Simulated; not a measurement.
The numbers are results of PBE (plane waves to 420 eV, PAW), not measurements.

Host crystal: epsilon TaN, a metal or without a clear band gap (PBE).

Plane-averaged electrostatic potential energy along the normal, in eV from the Fermi level, for N on the 1x1 (0001) surface of epsilon TaN (cut with top plane 2 Ta), one in a 1x1 cell, started at the site 'hollow Ta':

```json
[
 {"z (Å)": "5.25", "V (eV)": "4.48"},
 {"z (Å)": "5.54", "V (eV)": "4.48"},
 {"z (Å)": "5.83", "V (eV)": "4.47"},
 {"z (Å)": "6.12", "V (eV)": "4.46"},
 {"z (Å)": "6.42", "V (eV)": "4.45"},
 {"z (Å)": "6.71", "V (eV)": "4.42"},
 {"z (Å)": "7.00", "V (eV)": "4.36"},
 {"z (Å)": "7.29", "V (eV)": "4.25"},
 {"z (Å)": "7.58", "V (eV)": "4.03"},
 {"z (Å)": "7.88", "V (eV)": "3.63"},
 {"z (Å)": "8.17", "V (eV)": "2.89"},
 {"z (Å)": "8.46", "V (eV)": "1.55"},
 {"z (Å)": "8.75", "V (eV)": "-1.05"},
 {"z (Å)": "9.04", "V (eV)": "-5.08"},
 {"z (Å)": "9.33", "V (eV)": "-9.70"},
 {"z (Å)": "9.62", "V (eV)": "-12.51"},
 {"z (Å)": "9.92", "V (eV)": "-11.72"},
 {"z (Å)": "10.21", "V (eV)": "-9.30"},
 {"z (Å)": "10.50", "V (eV)": "-9.22"},
 {"z (Å)": "10.79", "V (eV)": "-13.35"},
 {"z (Å)": "11.08", "V (eV)": "-15.91"},
 {"z (Å)": "11.38", "V (eV)": "-13.07"},
 {"z (Å)": "11.67", "V (eV)": "-8.83"},
 {"z (Å)": "11.96", "V (eV)": "-9.04"},
 {"z (Å)": "12.25", "V (eV)": "-11.98"},
 {"z (Å)": "12.54", "V (eV)": "-13.50"},
 {"z (Å)": "12.83", "V (eV)": "-11.72"},
 {"z (Å)": "13.12", "V (eV)": "-8.82"},
 {"z (Å)": "13.42", "V (eV)": "-8.74"},
 {"z (Å)": "13.71", "V (eV)": "-13.11"},
 {"z (Å)": "14.00", "V (eV)": "-15.91"},
 {"z (Å)": "14.29", "V (eV)": "-13.19"},
 {"z (Å)": "14.58", "V (eV)": "-8.87"},
 {"z (Å)": "14.88", "V (eV)": "-8.96"},
 {"z (Å)": "15.17", "V (eV)": "-11.84"},
 {"z (Å)": "15.46", "V (eV)": "-13.59"},
 {"z (Å)": "15.75", "V (eV)": "-12.08"},
 {"z (Å)": "16.04", "V (eV)": "-9.31"},
 {"z (Å)": "16.33", "V (eV)": "-9.26"},
 {"z (Å)": "16.62", "V (eV)": "-13.43"},
 {"z (Å)": "16.92", "V (eV)": "-15.80"},
 {"z (Å)": "17.21", "V (eV)": "-12.66"},
 {"z (Å)": "17.50", "V (eV)": "-8.11"},
 {"z (Å)": "17.79", "V (eV)": "-8.15"},
 {"z (Å)": "18.08", "V (eV)": "-11.01"},
 {"z (Å)": "18.38", "V (eV)": "-12.76"},
 {"z (Å)": "18.67", "V (eV)": "-10.77"},
 {"z (Å)": "18.96", "V (eV)": "-6.39"},
 {"z (Å)": "19.25", "V (eV)": "-3.12"},
 {"z (Å)": "19.54", "V (eV)": "-1.27"},
 {"z (Å)": "19.83", "V (eV)": "0.53"},
 {"z (Å)": "20.12", "V (eV)": "2.94"},
 {"z (Å)": "20.42", "V (eV)": "4.68"},
 {"z (Å)": "20.71", "V (eV)": "5.26"},
 {"z (Å)": "21.00", "V (eV)": "5.48"},
 {"z (Å)": "21.29", "V (eV)": "5.57"},
 {"z (Å)": "21.58", "V (eV)": "5.61"},
 {"z (Å)": "21.88", "V (eV)": "5.62"},
 {"z (Å)": "22.17", "V (eV)": "5.63"},
 {"z (Å)": "22.46", "V (eV)": "5.63"},
 {"z (Å)": "22.75", "V (eV)": "5.63"},
 {"z (Å)": "23.04", "V (eV)": "5.63"},
 {"z (Å)": "23.33", "V (eV)": "5.63"},
 {"z (Å)": "23.62", "V (eV)": "5.63"},
 {"z (Å)": "23.92", "V (eV)": "5.63"}
]
```

Slab: 21 atoms, 8.7 Å thick at the start under the adsorbate (thin: gaps and levels are the slab's own); k 6x6x1, smearing 0.1 eV, dipole-corrected; 8 atoms held, the rest relaxed; symmetry of the start imposed; no spin, no spin-orbit, no U, no dispersion correction. At the end it is bonded to 2 Ta. In PBE it is, or lies within 0.03 eV of, the lowest of the starts that converged.

### Question
The surface cell has an area of 23.66 Å². What dipole along the normal does the step between the two vacuum levels imply?

### Answer
the top vacuum level lies 1.15 eV above the bottom one; p = −ε₀ A ΔV (ε₀ = 0.005526 e/(V·Å)) gives -0.15 e·Å a cell.
